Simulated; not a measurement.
Input:

End structure of the (110) surface of tetragonal SrTiO3 in its 1x1 cell (cut with top plane 3 O + 2 Ti, bottom plane 2 O + 2 Sr), relaxed from an ideal cut (the real face may reconstruct), with unlike faces, outermost plane spacing 0.17 Å in the ideal cut:

```yaml
crystal:
  lattice:
    - [5.56848, 0.00000, 0.00000]
    - [0.02634, 5.56842, 0.00000]
    - [0.00000, 0.00000, 30.00000]
  atoms:
    - { symbol: O, position: [0.51686, 0.48314, 0.26726] }
    - { symbol: O, position: [0.98314, 0.01686, 0.26726] }
    - { symbol: Sr, position: [0.50678, 0.00678, 0.27454] }
    - { symbol: Sr, position: [0.99322, 0.49322, 0.27454] }
    - { symbol: O, position: [0.25000, 0.75000, 0.32803] }
    - { symbol: O, position: [0.75000, 0.75000, 0.33241] }
    - { symbol: O, position: [0.25000, 0.25000, 0.33241] }
    - { symbol: Ti, position: [0.49929, 0.50071, 0.33089] }
    - { symbol: Ti, position: [0.00071, 0.99929, 0.33089] }
    - { symbol: O, position: [0.75000, 0.25000, 0.33659] }
    - { symbol: O, position: [0.01800, 0.98200, 0.39868] }
    - { symbol: O, position: [0.48200, 0.51800, 0.39868] }
    - { symbol: Sr, position: [0.00028, 0.50028, 0.40067] }
    - { symbol: Sr, position: [0.49972, 0.99972, 0.40067] }
    - { symbol: O, position: [0.75000, 0.25000, 0.45924] }
    - { symbol: O, position: [0.25000, 0.25000, 0.46402] }
    - { symbol: O, position: [0.75000, 0.75000, 0.46402] }
    - { symbol: Ti, position: [0.00011, 0.99989, 0.46358] }
    - { symbol: Ti, position: [0.49989, 0.50011, 0.46358] }
    - { symbol: O, position: [0.25000, 0.75000, 0.46893] }
    - { symbol: O, position: [0.51877, 0.48123, 0.52973] }
    - { symbol: O, position: [0.98123, 0.01877, 0.52973] }
    - { symbol: Sr, position: [0.49978, 0.99978, 0.53109] }
    - { symbol: Sr, position: [0.00022, 0.50022, 0.53109] }
    - { symbol: O, position: [0.25000, 0.75000, 0.59027] }
    - { symbol: O, position: [0.75000, 0.75000, 0.59479] }
    - { symbol: O, position: [0.25000, 0.25000, 0.59479] }
    - { symbol: Ti, position: [0.50072, 0.49928, 0.59417] }
    - { symbol: Ti, position: [0.99928, 0.00072, 0.59417] }
    - { symbol: O, position: [0.75000, 0.25000, 0.59979] }
    - { symbol: O, position: [0.01585, 0.98415, 0.66102] }
    - { symbol: O, position: [0.48415, 0.51585, 0.66102] }
    - { symbol: Sr, position: [0.99839, 0.49839, 0.66595] }
    - { symbol: Sr, position: [0.50161, 0.00161, 0.66595] }
    - { symbol: O, position: [0.75000, 0.25000, 0.72298] }
    - { symbol: O, position: [0.25000, 0.25000, 0.72521] }
    - { symbol: O, position: [0.75000, 0.75000, 0.72521] }
    - { symbol: Ti, position: [0.00298, 0.99702, 0.72242] }
    - { symbol: Ti, position: [0.49702, 0.50298, 0.72242] }
    - { symbol: O, position: [0.25000, 0.75000, 0.72910] }
```

Set-up: 40 atoms, O24Sr8Ti8, 13.9 Å thick at the start; mesh 5x5x1; 0.025 eV smearing; dipole correction on; single point; on the structure that PBE left under its start's symmetry; no spin, no spin-orbit, no U.

Q: What is the computed surface energy (mean of two unlike faces) (r2SCAN, at the PBE geometry)?

A: 78 meV/Å²
